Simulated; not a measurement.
Base system: ZrSe2 in the CdI2 type structure (space group P-3m1, No. 164; layered, stacked along the Cartesian z axis).

```yaml
crystal:
  lattice:
    - [3.73508, 0.00000, 0.00000]
    - [-1.86754, 3.23468, 0.00000]
    - [0.00000, 0.00000, 6.03154]
  atoms:
    - { symbol: Zr, position: [0.00000, 0.00000, 0.00000] }
    - { symbol: Se, position: [0.33333, 0.66667, 0.26507] }
    - { symbol: Se, position: [0.66667, 0.33333, 0.73493] }
```

All numbers come from an electronic-structure code, PBE-D3(BJ), PAW, cutoff 420 eV, no spin-orbit coupling.

For the base:

| Item | Value |
|---|---|
| Band gap | zero |

The change: the layers are restacked (two layers a cell, second turned by 180° and shifted by a/√3 one way, start P6_3mc; a/√3 is a third of the long diagonal of a hexagonal layer's cell, and shifts in brackets are in units of the in-plane vectors) and relaxed.

Starting cell:

```xyz
6
Lattice="-1.8675 -3.2347 0.0000 -1.8675 3.2347 0.0000 0.0000 0.0000 -12.0631" Properties=species:S:1:pos:R:3 pbc="T T T"
Se    -1.8675    -1.0782     0.0000
Zr     0.0000     0.0000   -10.4643
Se    -1.8675     1.0782    -8.8655
Se    -1.8675    -1.0782    -6.0315
Zr    -1.8675     1.0782    -4.4328
Se     0.0000     0.0000    -2.8340
```

### Question
How does this affect the band gap and gap character?

### Answer
The band gap becomes 0.25 eV (base: zero); the gap character (in this cell's own zone, which can be folded) comes out as indirect, Γ → M.

Whether these cells are dynamically stable was not tested. The final runs are not spin-polarised. Gaps under 0.05 eV, about the width of the smearing, are given as zero. A zero or small gap of ZrSe2 can be the functional's error rather than a property of the material. k-point labels follow each cell's own Brillouin zone.
